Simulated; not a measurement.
Consider SiC in the zinc blende structure (space group F-43m, No. 216; a = 4.380 Å). Axes: x, y, z lie along the cube axes.

Calculations: PBE, spin-orbit coupling left out, earlier PAW set.

Base values:

- Band gap = 1.37 eV

Perturbation: uniaxial strain ε_zz = −2.65 %, all other strain components held at zero; the atoms relax in the strained cell.

### Question
How does this affect the band gap?

### Answer
The band gap decreases by 0.30 eV to 1.07 eV.

### Question
Predict the new hole mass.

### Answer
The hole mass is 0.38 mₑ along z, 0.58 mₑ across (at Γ).

Effective masses come from finite differences of ±0.01 Å⁻¹. No phonon test of stability was made.
